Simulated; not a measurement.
The reference is InHO2 (space group Pmn2_1, No. 31; a = 3.292 Å, b = 4.563 Å, c = 5.294 Å). Axes: x, y, z lie along a, b, c of the conventional cell.

One thing is altered: biaxial strain −4.98 %, plane normal [001], relaxed out of plane (Cartesian); in-plane vectors clamped, the third vector and the atoms free.

Levels (PAW): PBEsol (420 eV, scalar-relativistic without spin-orbit coupling); PBEsol+SOC (420 eV, with spin-orbit coupling).

The geometry is relaxed with PBEsol.

PBEsol gap character: direct at Γ
PBEsol pressure: 9.10 GPa
PBEsol lowest conduction level above the VBM at special points: Γ 2.06 eV; Z 4.75 eV; Y 4.83 eV; T 5.87 eV

Q: How does going to PBEsol+SOC change the gap character, pressure and lowest conduction level above the VBM at special points?

A: The gap character stays direct at Γ; the pressure is nearly the same (9.10 GPa against 9.05 GPa); the lowest conduction level above the VBM at special points becomes Γ 2.06 eV; Z 4.74 eV; Y 4.83 eV; T 5.87 eV (PBEsol: Γ 2.06 eV; Z 4.75 eV; Y 4.83 eV; T 5.87 eV).

Single points use the geometry relaxed with PBEsol. The spin-orbit shifts are approximate. Stability against distortions was not tested.
